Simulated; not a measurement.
Start of a relaxation of BAs-ML on BAs-ML on BAs-ML on BAs-ML (BAs-ML a predicted or substrate-bound sheet, here free):

```xyz
8
Lattice="3.3750 0.0000 0.0000 -1.6875 2.9229 0.0000 0.0000 0.0000 28.0500" Properties=species:S:1:pos:R:3 pbc="T T T"
B      0.0000     1.9486     9.0000
As     1.6875     0.9743     9.0000
B      0.0000     1.9486    12.3500
As     1.6875     0.9743    12.3500
B      0.0000     1.9486    15.7000
As     1.6875     0.9743    15.7000
B      0.0000     1.9486    19.0500
As     1.6875     0.9743    19.0500
```

The numbers are results of PBE+D3(BJ) (plane waves to 420 eV, PAW), not measurements. No spin–orbit coupling. Its k-point mesh 12×12×1, Fermi–Dirac width 0.01 eV. A dipole correction is on.

Held fixed: the whole cell; free forces relaxed under 0.012 eV/Å.

Problem. What does it relax into, and how much energy is released?

Solution. The energy falls by 0.330 eV, and the end has space group P-6m2, which the start had and the run cannot lower; the largest move of an atom within the cell is 1.132 Å (B1).

```xyz
8
Lattice="3.3750 0.0000 0.0000 -1.6875 2.9229 0.0000 0.0000 0.0000 28.0500" Properties=species:S:1:pos:R:3 pbc="T T T"
B      0.0000     1.9486     7.8681
As     1.6875     0.9743     7.8827
B      0.0000     1.9486    11.9877
As     1.6875     0.9743    11.9886
B      0.0000     1.9486    16.0634
As     1.6875     0.9743    16.0625
B      0.0000     1.9486    20.1808
As     1.6875     0.9743    20.1661
```
